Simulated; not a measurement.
Consider a (111) superlattice of 4 double layers of GaP and 5 of GaAs (both in the zinc blende type), in-plane lattice that of GaP; the cell holds Ga9P4As5. Offsets are the edge of GaAs less that of GaP.

Methods: PBE (plane waves to 420 eV, PAW); r2SCAN (plane waves to 500 eV, PAW); HSE06 (plane waves to 420 eV, PAW); HSE06 with spin-orbit coupling (plane waves to 420 eV, PAW). Geometries and values that name no level are of the first. Values not marked SOC have no spin–orbit coupling; PBE gaps are too small against experiment. Its k-point mesh 9×9×1, Fermi–Dirac width 0.01 eV. HSE06 ran on meshes of its own (6×6×1, 6×6×2); its edges and gaps are taken over the mesh and over extra points off it, mostly where PBE has its edges.

Q: Predict its period, gap and band alignment.

A: period: 29.60 Å
in-plane lattice vector: 3.894 Å
strain of bulk GaAs held on this lattice, in plane and along the normal: -4.16 %, then +1.83 %
PBE gap of the superlattice over the mesh and listed points off it: 0.66 eV
slope of the mean potential energy in GaP: -0.6 MV/cm × e
slope of the mean potential energy in GaAs: +0.4 MV/cm × e
HSE06 gap of the superlattice over the mesh and listed points off it: 1.52 eV
r2SCAN gap of the superlattice over the mesh and listed points off it: 1.14 eV
HSE06+SOC gap of the superlattice over the mesh and listed points off it: 1.40 eV
valence offset, GaAs less GaP (PBE): +0.66 eV
conduction offset, GaAs less GaP (PBE): -0.58 eV
alignment (PBE): type I (straddling)
valence offset, GaAs less GaP (HSE06 edges on the PBE line-up): +0.70 eV
conduction offset, GaAs less GaP (HSE06 edges on the PBE line-up): -0.45 eV
alignment (HSE06 edges on the PBE line-up): type I (straddling)
